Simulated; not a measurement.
**MoSe2: pressure series**

Take MoSe₂ in the 2H-MoS2 type structure (space group P6_3/mmc, No. 194; a = 3.3049 Å, c = 13.0914 Å; layered, stacked along the Cartesian z axis) as the base.

Cell and atoms are relaxed at each pressure.

Levels (PAW, earlier PAW set): r2SCAN+rVV10 (500 eV, no SOC); HSE06 (420 eV, without spin-orbit coupling).

Band gaps by level, all at the geometries relaxed with r2SCAN+rVV10:

```
case             r2SCAN+rVV10    HSE06
---------------  ------------  -------
base                  0.98 eV  1.39 eV
pressure −1 GPa       1.10 eV  1.52 eV
pressure 3 GPa        0.79 eV  1.16 eV
pressure 7 GPa        0.63 eV  0.97 eV
pressure 15 GPa       0.39 eV  0.69 eV
pressure 30 GPa          zero  0.28 eV
```

Single points use the geometry relaxed with r2SCAN+rVV10. The hybrid gap comes from the SCF mesh plus the semilocal run's edge points and a few special points and is an upper bound. Load acts through the strain it causes; cell and atoms are relaxed under it. Stability against distortions was not tested. Competing high-pressure phases were not computed. All final runs are without spin polarisation. Gaps under 0.05 eV, about the width of the smearing, are given as zero. A zero or small gap of MoSe2 under pressure 30 GPa can be the functional's error rather than a property of the material.
